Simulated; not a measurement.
The parent structure is C in the diamond structure (space group Fd-3m, No. 227; a = 3.554 Å).

Method: PBEsol, no SOC. The mixing energy and the interpolated volume refer to diamond and to hypothetical boron in the diamond structure, not to boron's stable form.

One change was made to it. Results:

```json
[
 {"quantity": "deviation of the volume from the linear (Vegard-type) interpolation", "base": "–", "after": "-6.3 %"},
 {"quantity": "mixing energy (to 0.01 eV only: unlike meshes or grids)", "base": "–", "after": "-0.05 eV/atom"},
 {"quantity": "shortest interatomic distance", "base": "1.539 Å", "after": "1.430 Å"},
 {"quantity": "band gap", "base": "4.03 eV", "after": "zero"},
 {"quantity": "density", "base": "3.55 g/cm³", "after": "2.71 g/cm³"}
]
```

Task: Which change produced these results?
A. x(B) = 0.5, 6 atoms, I-4m2
B. x(B) = 0.75, 8 atoms, P-4m2
C. x(B) = 0.667, 6 atoms, P-3m1

Result: C, x(B) = 0.667, 6 atoms, P-3m1. For comparison, the mixing energy in the other runs: x(B) = 0.5, 6 atoms, I-4m2 gives -0.19 eV/atom; x(B) = 0.75, 8 atoms, P-4m2 gives -0.29 eV/atom.

These are small ordered cells, not random alloys; other orderings at the same x differ. Relaxations can't break the symmetry they start with, and stability was not tested. Run without spin polarisation: BC (odd electron count).
